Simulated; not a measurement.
Given:

```
BaTiO3
1.0
    3.99301     0.00000     0.00000
    0.00000     3.99301     0.00000
    0.00000     0.00000     3.95403
Ba Ti O
1 1 3
Cartesian
  1.99650   1.99650   1.97701
  0.00000   0.00000   0.00000
  1.99650   0.00000   0.00000
  0.00000   1.99650   0.00000
  0.00000   0.00000   1.97701
```

Method: PBEsol with spin-orbit coupling, rigid bands (plane waves, PAW). Condition of this run: biaxial stress xx = yy = -2 GPa (compression positive) (the target of the relaxation). Geometry: cell and atoms relaxed with PBEsol, then loaded as said.

Predict the hole conductivity mass (n e² τ/σ) at 300 K, by direction if it differs.

2.1 (x), 2.1 (y), 1.49 (z) mₑ.

What conductivity effective mass do dilute electrons have at 300 K?

0.63 (x), 0.63 (y), 0.87 (z) mₑ.

And the band gap?

1.77 eV at this level; semilocal functionals usually fall short of the measured gap.

Rigid bands, one relaxation time for all states, no polarons.

BaTiO3 under load (space group P4/mmm) is not the form stable at room temperature and pressure; it is a metastable, high-pressure, high- or low-temperature or hypothetical form.
